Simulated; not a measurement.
A structure of (CdO)6/(ZrN)6 rock salt (001) superlattice on ZrN off equilibrium:

```xyz
24
Lattice="3.2503 0.0000 0.0000 0.0000 3.2503 0.0000 0.0000 0.0000 28.4669" Properties=species:S:1:pos:R:3 pbc="T T T"
Cd     0.0000     0.0000     0.0000
O      1.6252     1.6252     0.0000
Cd     1.6252     1.6252     2.4486
O      0.0000     0.0000     2.4486
Cd     0.0000     0.0000     4.8972
O      1.6252     1.6252     4.8972
Cd     1.6252     1.6252     7.3458
O      0.0000     0.0000     7.3458
Cd     0.0000     0.0000     9.7944
O      1.6252     1.6252     9.7944
Cd     1.6252     1.6252    12.2430
O      0.0000     0.0000    12.2430
Zr     0.0000     0.0000    14.6152
N      1.6252     1.6252    14.6152
Zr     1.6252     1.6252    16.9111
N      0.0000     0.0000    16.9111
Zr     0.0000     0.0000    19.2070
N      1.6252     1.6252    19.2070
Zr     1.6252     1.6252    21.5029
N      0.0000     0.0000    21.5029
Zr     0.0000     0.0000    23.7987
N      1.6252     1.6252    23.7987
Zr     1.6252     1.6252    26.0946
N      0.0000     0.0000    26.0946
```

Calculation: PBE (plane waves to 420 eV, PAW). Spin–orbit coupling is left out. Its k-point mesh 11×11×2, Fermi–Dirac width 0.05 eV.

**Question.** What forces act on the atoms (eV/Å, in the order given), and what is the pressure?

**Answer.** 
| atom | Fx | Fy | Fz |
|---|---|---|---|
| Cd1 | 0.000 | 0.000 | 1.051 |
| O2 | 0.000 | 0.000 | -1.077 |
| Cd3 | 0.000 | 0.000 | 0.484 |
| O4 | 0.000 | 0.000 | -0.442 |
| Cd5 | 0.000 | 0.000 | 0.141 |
| O6 | 0.000 | 0.000 | -0.117 |
| Cd7 | 0.000 | 0.000 | -0.141 |
| O8 | 0.000 | 0.000 | 0.117 |
| Cd9 | 0.000 | 0.000 | -0.484 |
| O10 | 0.000 | 0.000 | 0.442 |
| Cd11 | 0.000 | 0.000 | -1.051 |
| O12 | 0.000 | 0.000 | 1.077 |
| Zr13 | 0.000 | 0.000 | 0.472 |
| N14 | 0.000 | 0.000 | -0.026 |
| Zr15 | 0.000 | 0.000 | 0.345 |
| N16 | 0.000 | 0.000 | -0.442 |
| Zr17 | 0.000 | 0.000 | -0.358 |
| N18 | 0.000 | 0.000 | 0.264 |
| Zr19 | 0.000 | 0.000 | 0.358 |
| N20 | 0.000 | 0.000 | -0.264 |
| Zr21 | 0.000 | 0.000 | -0.345 |
| N22 | 0.000 | 0.000 | 0.442 |
| Zr23 | 0.000 | 0.000 | -0.472 |
| N24 | 0.000 | 0.000 | 0.026 |

Pressure: 4.31 GPa.
